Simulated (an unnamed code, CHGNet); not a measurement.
## How the lattice parameter a of fluorite SrF2 moves with the method

No measured value is used here.

```json
[
 {"level (code)": "CHGNet 0.3.0 (CHGNet)", "value (Å)": "5.860"},
 {"level (code)": "PBE (unnamed code)", "value (Å)": "5.857"},
 {"level (code)": "PBE-D3(BJ) (unnamed code)", "value (Å)": "5.817"},
 {"level (code)": "r²SCAN-D4 (unnamed code)", "value (Å)": "___"},
 {"level (code)": "HSE06 (unnamed code)", "value (Å)": "5.811"}
]
```

Some entries are withheld; supply them.


- r²SCAN-D4 (unnamed code), value (Å): 5.780

Cutoffs and k meshes differ between the levels. The unnamed code's density-functional and Hartree–Fock values are scalar-relativistic unless marked +SOC, with PAW data made under PBE.

Machine-learned potentials (CHGNet 0.3.0) are trained on DFT data, which may include these solids.
